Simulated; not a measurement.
Take KTaO3 in the cubic perovskite structure (space group Pm-3m, No. 221; a = 4.024 Å) as the base. Axes: x, y, z lie along the cube axes.

The values are results of Kohn–Sham DFT with the PBE functional, run with PAW and 420 eV plane waves, spin-orbit coupling left out, not measurements.

Strains are applied to the cell and any free atomic positions relax; under biaxial strain the out-of-plane vector relaxes too.

One change was made to it. Results:

The energy rises by 2.8 meV/atom; the electron mass is 0.48 mₑ out of plane, 0.38 mₑ in plane (at Γ).

Q: Which change produced these results?
A. biaxial strain +1.50 %, plane normal [111], relaxed out of plane
B. biaxial strain +0.50 %, plane normal [111], relaxed out of plane
C. biaxial strain +2.00 %, plane normal [111], relaxed out of plane
D. biaxial strain +1.00 %, plane normal [111], relaxed out of plane

A: D, biaxial strain +1.00 %, plane normal [111], relaxed out of plane. For comparison, the energy relative to the base in the other runs: biaxial strain +2.00 %, plane normal [111], relaxed out of plane gives +11 meV/atom; biaxial strain +0.50 %, plane normal [111], relaxed out of plane gives +0.7 meV/atom; biaxial strain +1.50 %, plane normal [111], relaxed out of plane gives +6.3 meV/atom.

With Ta present, leaving out spin-orbit coupling can change the band edges. The levels and masses belong to the bands next to the band gap. Masses are band curvatures over ±0.01 Å⁻¹ around the edge. No phonon test of stability was made.
